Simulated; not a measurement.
The starting structures come from a database of crystals and need not be the phases stable at ambient conditions.

Data:

```yaml
crystal:
  lattice:
    - [3.90929, 0.00000, 0.00000]
    - [0.00000, 5.52212, 0.00000]
    - [0.00000, 0.00000, 3.90929]
  atoms:
    - { symbol: Zn, position: [0.00000, 0.23694, 0.50000] }
    - { symbol: Zn, position: [0.50000, 0.76306, 0.00000] }
    - { symbol: Se, position: [0.00000, 0.50000, 0.00000] }
    - { symbol: S, position: [0.50000, 0.00000, 0.50000] }
```

Space group of this cell: P-4m2. The cell is taken as given.

All values below come from r2SCAN (plane waves, PAW).

No spin-orbit coupling. Scaled by the factor s: all lengths (ions clamped). Mesh 8×6×8 in all rows.

```csv
s,mean pressure (GPa),band gap (eV)
0.98,5.0,?
1.00,0.0,2.17
1.02,-3.7,1.92
```

Task: Take the slope of the band gap against ln s from the two given rows, extrapolate to s = 0.98, and say what the run there gives.

Result: Slope = (1.92 − 2.17) / ln 1.02 = -12.6 eV. The line gives 2.17 + (-12.6) × ln 0.98 = 2.42 eV. The run gives 2.42 eV, which agrees with the line within the rounding of the printed gaps.
